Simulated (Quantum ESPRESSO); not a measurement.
Output of a Quantum ESPRESSO run (abridged):

```
     Message from routine setup:
     using ibrav=0 with symmetry is DISCOURAGED, use correct ibrav instead
     G-vector sticks info
     --------------------
     sticks:   dense  smooth     PW     G-vecs:    dense   smooth      PW
     Sum         433     433    121                22941    22941    3801

     bravais-lattice index     =            0
     lattice parameter (alat)  =       5.0729  a.u.
     unit-cell volume          =     363.7656 (a.u.)^3
     number of atoms/cell      =            4
     number of atomic types    =            1
     number of electrons       =        64.00
     number of Kohn-Sham states=           38
     kinetic-energy cutoff     =      60.0000  Ry
     charge density cutoff     =     240.0000  Ry
     scf convergence threshold =      1.0E-10
     mixing beta               =       0.4000
     number of iterations used =            8  plain     mixing
     Exchange-correlation= PBE
                           (   1   4   3   4   0   0   0)

     crystal axes: (cart. coord. in units of alat)
               a(1) = (   1.000000   0.000000   0.000000 )
               a(2) = (  -0.500000   0.866025   0.000000 )
               a(3) = (   0.000000   0.000000   3.217507 )

     reciprocal axes: (cart. coord. in units 2 pi/alat)
               b(1) = (  1.000000  0.577350 -0.000000 )
               b(2) = (  0.000000  1.154701  0.000000 )
               b(3) = (  0.000000 -0.000000  0.310800 )

     ./Ru_ONCV_PBE-1.0.oncvpsp.upf
     Pseudo is Norm-conserving, Zval = 16.0
     Using radial grid of 1458 points,  6 beta functions with:

     atomic species   valence    mass     pseudopotential
     Ru               16.00   101.07000     Ru( 1.00)

     24 Sym. Ops., with inversion, found (12 have fractional translation)

   Cartesian axes

     site n.     atom                  positions (alat units)
         1        Ru     tau(   1) = (   0.0000000   0.0000000   0.0000000  )
         2        Ru     tau(   2) = (   0.0000000   0.0000000   1.6087536  )
         3        Ru     tau(   3) = (   0.0000000   0.5773503   0.8043768  )
         4        Ru     tau(   4) = (   0.5000000   0.2886751   2.4131304  )

   Crystallographic axes

     site n.     atom                  positions (cryst. coord.)
         1        Ru     tau(   1) = (  0.0000000  0.0000000  0.0000000  )
         2        Ru     tau(   2) = (  0.0000000  0.0000000  0.5000000  )
         3        Ru     tau(   3) = (  0.3333333  0.6666667  0.2500000  )
         4        Ru     tau(   4) = (  0.6666667  0.3333333  0.7500000  )

     number of k points=    32  Marzari-Vanderbilt smearing, width (Ry)=  0.0073
                       cart. coord. in units 2pi/alat
        k(    1) = (   0.0000000   0.0000000   0.0000000), wk =   0.0055096
        k(    2) = (   0.0000000   0.0000000   0.1035999), wk =   0.0110193
        k(    3) = (   0.0000000   0.1049728   0.0000000), wk =   0.0330579
   [... 29 lines left out ...]

     Dense  grid:    22941 G-vectors     FFT dimensions: (  25,  25,  90)

     Initial potential from superposition of free atoms

     starting charge      63.9978, renormalised to      64.0000

     Self-consistent Calculation

     iteration #  1     ecut=    60.00 Ry     beta= 0.40
     Davidson diagonalization with overlap

---- Real-time Memory Report at c_bands before calling an iterative solver
           109 MiB given to the printing process from OS
            72 MiB allocation reported by mallinfo(arena+hblkhd)
------------------
     ethr =  1.00E-02,  avg # of iterations =  2.8

     Threshold (ethr) on eigenvalues was too large:
     Diagonalizing with lowered threshold

     Davidson diagonalization with overlap

---- Real-time Memory Report at c_bands before calling an iterative solver
           115 MiB given to the printing process from OS
            75 MiB allocation reported by mallinfo(arena+hblkhd)
------------------
     ethr =  7.07E-05,  avg # of iterations =  4.1

     total energy              =    -754.14007650 Ry
     estimated scf accuracy    <       0.07311357 Ry

     iteration #  2     ecut=    60.00 Ry     beta= 0.40
     Davidson diagonalization with overlap

---- Real-time Memory Report at c_bands before calling an iterative solver
           115 MiB given to the printing process from OS
            81 MiB allocation reported by mallinfo(arena+hblkhd)
------------------
     ethr =  1.14E-04,  avg # of iterations =  2.0

     total energy              =    -754.14441004 Ry
     estimated scf accuracy    <       0.01032758 Ry

     iteration #  3     ecut=    60.00 Ry     beta= 0.40
     Davidson diagonalization with overlap

---- Real-time Memory Report at c_bands before calling an iterative solver
           117 MiB given to the printing process from OS
            82 MiB allocation reported by mallinfo(arena+hblkhd)
------------------
     ethr =  1.61E-05,  avg # of iterations =  3.4

     total energy              =    -754.14104024 Ry
     estimated scf accuracy    <       0.09755093 Ry

   [... 6 blocks of this kind left out ...]

     iteration # 10     ecut=    60.00 Ry     beta= 0.40
     Davidson diagonalization with overlap

---- Real-time Memory Report at c_bands before calling an iterative solver
           122 MiB given to the printing process from OS
            87 MiB allocation reported by mallinfo(arena+hblkhd)
------------------
     ethr =  3.12E-11,  avg # of iterations =  2.5

     total energy              =    -754.14858311 Ry
     estimated scf accuracy    <          3.8E-09 Ry

     iteration # 11     ecut=    60.00 Ry     beta= 0.40
     Davidson diagonalization with overlap

---- Real-time Memory Report at c_bands before calling an iterative solver
           123 MiB given to the printing process from OS
            88 MiB allocation reported by mallinfo(arena+hblkhd)
------------------
     ethr =  5.91E-12,  avg # of iterations =  2.7

     End of self-consistent calculation

          k = 0.0000 0.0000 0.0000 (  2861 PWs)   bands (ev):

   -49.0030 -48.9297 -48.8719 -48.7972 -19.4844 -18.9588 -18.9035 -18.5267
   -18.5267 -18.4704 -18.4704 -18.4151 -18.4151 -18.3578 -18.3578 -18.3511
    16.1415  17.9314  18.0110  18.0473  21.3130  21.3179  21.3179  21.3251
    21.3284  21.3284  21.5797  21.8997  21.8997  21.9722  21.9722  23.3075
    23.3075  24.0483  24.0483  24.7115  24.7115  25.6842

     occupation numbers
     1.0000   1.0000   1.0000   1.0000   1.0000   1.0000   1.0000   1.0000
     1.0000   1.0000   1.0000   1.0000   1.0000   1.0000   1.0000   1.0000
     1.0000   1.0000   1.0000   1.0000   1.0000   1.0000   1.0000   1.0000
     1.0000   1.0000   1.0000   1.0000   1.0000   1.0000   1.0000   1.0000
     1.0000   0.4916   0.4916   0.0000   0.0000   0.0000

          k = 0.0000 0.0000 0.1036 (  2884 PWs)   bands (ev):

   -48.9905 -48.9579 -48.8434 -48.8100 -19.4119 -19.2119 -18.6437 -18.5168
   -18.5168 -18.4912 -18.4912 -18.4304 -18.3941 -18.3941 -18.3680 -18.3680
    16.4435  17.2352  18.0194  18.1858  21.1465  21.4117  21.4117  21.4286
    21.4351  21.4351  21.7411  21.7411  21.8001  21.8001  22.5846  23.5375
    23.5375  23.9008  23.9008  24.3508  24.9749  24.9749

     occupation numbers
     1.0000   1.0000   1.0000   1.0000   1.0000   1.0000   1.0000   1.0000
     1.0000   1.0000   1.0000   1.0000   1.0000   1.0000   1.0000   1.0000
     1.0000   1.0000   1.0000   1.0000   1.0000   1.0000   1.0000   1.0000
     1.0000   1.0000   1.0000   1.0000   1.0000   1.0000   1.0000   1.0000
     1.0000   1.0762   1.0762   0.0000   0.0000   0.0000

   [... 30 blocks of this kind left out ...]

     the Fermi energy is    24.0610 ev

!    total energy              =    -754.14858311 Ry
     estimated scf accuracy    <          4.4E-12 Ry
     smearing contrib. (-TS)   =       0.00059002 Ry
     internal energy E=F+TS    =    -754.14917313 Ry

     The total energy is F=E-TS. E is the sum of the following terms:
     one-electron contribution =    -125.19158134 Ry
     hartree contribution      =     108.07585213 Ry
     xc contribution           =     -79.38209029 Ry
     ewald contribution        =    -657.65135362 Ry

     convergence has been achieved in  11 iterations

     Forces acting on atoms (cartesian axes, Ry/au):

     atom    1 type  1   force =     0.00000000    0.00000000   -0.00000000
   [... zero for the other atoms too ...]

     Total force =     0.000000     Total SCF correction =     0.000000

          total   stress  (Ry/bohr**3)                   (kbar)     P=       82.87
   0.00054463   0.00000000   0.00000000           80.12        0.00        0.00
   0.00000000   0.00054463   0.00000000            0.00       80.12        0.00
   0.00000000   0.00000000   0.00060078            0.00        0.00       88.38

   JOB DONE.
```

Question: Write an input that gives this output.

Answer: Other spellings and defaults could give the same log, and not every line can be read from it. The input that was run (DFT, PBE, plane waves, SSSP 1.1.2 efficiency (PBE) pseudopotentials):

```fortran
&CONTROL
  calculation = 'scf',
  prefix = 'scf',
  outdir = './work',
  pseudo_dir = './',
  verbosity = 'high',
  tprnfor = .true.,
  tstress = .true.,
/
&SYSTEM
  ibrav = 0,
  nat = 4,
  ntyp = 1,
  ecutwfc = 60,
  occupations = 'smearing',
  smearing = 'cold',
  degauss = 0.0073499,
/
&ELECTRONS
  conv_thr = 1.0d-10,
  mixing_beta = 0.4,
/
ATOMIC_SPECIES
Ru   101.0700  Ru_ONCV_PBE-1.0.oncvpsp.upf
CELL_PARAMETERS {angstrom}
   2.684468298     0.000000000     0.000000000
  -1.342234149     2.324817742     0.000000000
   0.000000000     0.000000000     8.637296000
ATOMIC_POSITIONS {angstrom}
Ru    0.000000000    0.000000000    0.000000000
Ru    0.000000000    0.000000000    4.318648000
Ru    0.000000000    1.549878494    2.159324000
Ru    1.342234149    0.774939247    6.477972000
K_POINTS {automatic}
11 11 3  0 0 0
```

The starting cell was generated: these elements placed on a structure prototype, without a prior relaxation; it need not be a known phase or ordering of this composition. Its lattice was rescaled by a random factor within 2.5 % of one. Spin polarisation is off. With a pressure of about 8 GPa the cell is away from its equilibrium volume at this level.
